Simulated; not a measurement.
MgSe in the rock salt structure (space group Fm-3m, No. 225)

```yaml
crystal:
  lattice:
    - [0.00000, 2.73618, 2.73618]
    - [2.73618, 0.00000, 2.73618]
    - [2.73618, 2.73618, 0.00000]
  atoms:
    - { symbol: Mg, position: [0.00000, 0.00000, 0.00000] }
    - { symbol: Se, position: [0.50000, 0.50000, 0.50000] }
```

Calculations: r2SCAN/PAW, no SOC. Γ-centred 10×10×10 mesh, Fermi–Dirac width 0.05 eV.

```json
{
 "volume_per_atom": "20.48 Å³",
 "density": "4.19 g/cm³",
 "band_gap": "2.48 eV, indirect, Γ → X",
 "electron_mass": "0.48 mₑ along k, 0.25 mₑ across",
 "Hole mass (degenerate bands, along [100])": "0.20, 0.79, 0.79 mₑ",
 "Lowest conduction-band minima above the VBM": "X along ⟨100⟩ 2.48 eV; Γ 3.44 eV",
 "total_energy": "-3703.728 eV/atom (σ→0; compares only within this code and set-up)"
}
```

Effective masses come from finite differences of ±0.01 Å⁻¹. Along k means along the line from Γ to the band edge. Stability against distortions was not tested.
